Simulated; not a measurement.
A self-consistent single point of TaBeB (P3m1, 3 atoms in the cell) with the unnamed code.

Method of the run: LDA (PW92), default PAW files made with PBE (plane waves; the unnamed code).

```xyz
3
Lattice="3.2401 0.0000 0.0000 -1.6201 2.8061 0.0000 0.0000 0.0000 3.2364" Properties=species:S:1:pos:R:3 pbc="T T T"
Ta     0.0000     0.0000     0.0500
Be     0.0000     1.8707     1.6182
B      1.6201     0.9354     1.6182
```

Reference input (self-consistent single point, DFT, LDA (PW92), plane waves, default PAW files made with PBE): basis.ecutwfc = 420 eV; kpoints.mp_grid.grid = 12 12 10; hamiltonian.xc = lda; hamiltonian.pseudopotentials = {kind: paw} (the program's default PAW files); scf.occupations.method = fermi_dirac; scf.occupations.width = 0.1 eV. This run's input differs from it in these lines:

Unnamed-code input:
```diff
@@ -14,3 +14,3 @@
   mp_grid:
-    grid: [12, 12, 10]
+    grid: [20, 20, 16]
 hamiltonian:
@@ -22,3 +22,3 @@
     method: fermi_dirac
-    width: 0.1
+    width: 1.0
 output:
```

Log, with long lists cut:

```
SCF iter   1: F=—  HF=-9923.891575 eV  |F-HF|=—  |Δ(HF+E_count)|=         —  Δρ=1.06e-2  dr2=4.76e-2  ethr=1.77e-3  ⟨swp⟩=5.1  Hψ=51851  notcnv=0
all-band conjugate gradients solve this SCF's bands
preconditioner: auto → none
SCF iter   2: F=—  HF=-9923.882862 eV  |F-HF|=—  |Δ(HF+E_count)|=   8.71e-3  Δρ=7.03e-3  dr2=2.14e-2  ethr=2.65e-4  ⟨swp⟩=1.0  Hψ=15675  notcnv=0
SCF iter   3: F=—  HF=-9923.876234 eV  |F-HF|=—  |Δ(HF+E_count)|=   6.63e-3  Δρ=1.05e-3  dr2=5.23e-4  ethr=1.19e-4  ⟨swp⟩=2.2  Hψ=13428  notcnv=0
SCF iter   4: F=—  HF=-9923.876053 eV  |F-HF|=—  |Δ(HF+E_count)|=   1.81e-4  Δρ=1.52e-4  dr2=6.52e-6  ethr=2.91e-6  ⟨swp⟩=2.6  Hψ=14613  notcnv=0
SCF iter   5: F=—  HF=-9923.876050 eV  |F-HF|=—  |Δ(HF+E_count)|=   2.78e-6  Δρ=4.46e-5  dr2=6.53e-7  ethr=3.62e-8  ⟨swp⟩=2.2  Hψ=16652  notcnv=0
SCF iter   6: F=-9923.876050 eV  HF=-9923.876050 eV  |F-HF|=2.51e-8  |Δ(HF+E_count)|=   2.37e-7  Δρ=9.92e-6  dr2=3.31e-8  ethr=5.56e-10  ⟨swp⟩=5.7  Hψ=44801  notcnv=0
SCF 1 converged in 6 iterations: F = -9923.876050 eV  dr2 = 3.31e-8
Free energy (F): -9923.876050 eV
Internal energy: -9920.895192 eV  (E = F + TS)
E sigma→0 (E₀):  -9922.385621 eV
Entropy (-TS):   -2.980858 eV (-993.619 meV/atom)
Fermi energy:    16.183457 eV
--- Forces (eV/Å), atoms counted from 1 ---
  atom   1  Ta     0.00000000    -0.00000000    -0.65275752
  atom   2  Be    -0.00000000     0.00000000     0.42967449
  atom   3  B      0.00000000    -0.00000000     0.22289786
--- Stress (GPa, compression-positive) ---
        4.007714       0.000000      -0.000000
        0.000000       4.007714      -0.000000
        0.000000      -0.000000       2.406568
  P = ⅓ Tr σ = 3.4740 GPa (34.740 kbar)
  The stress holds the Pulay correction. Without it, at fixed plane waves, as pw.x and ABINIT print it: P = 3.3544 GPa
```

The run converged in 6 iterations. Against the reference run the free energy drops by 384 meV/atom, the pressure goes from -6.50 to 3.47 GPa and the largest force goes from 0.724 to 0.653 eV/Å.

The starting cell comes from a database of computed structures (which also holds hypothetical and non-ambient phases and stackings), without a prior relaxation at this level. Its lattice was rescaled by up to half a per cent. One atom was moved a little off its site on purpose. Spin polarisation is off. The positive pressure comes with the very wide smearing of 1 eV and doesn't show that the cell is compressed: at 0.1 eV the pressure is -6.50 GPa, so the cell is larger than its equilibrium volume at this level. The unnamed code's pressure includes its estimate of the finite-basis (Pulay) stress.
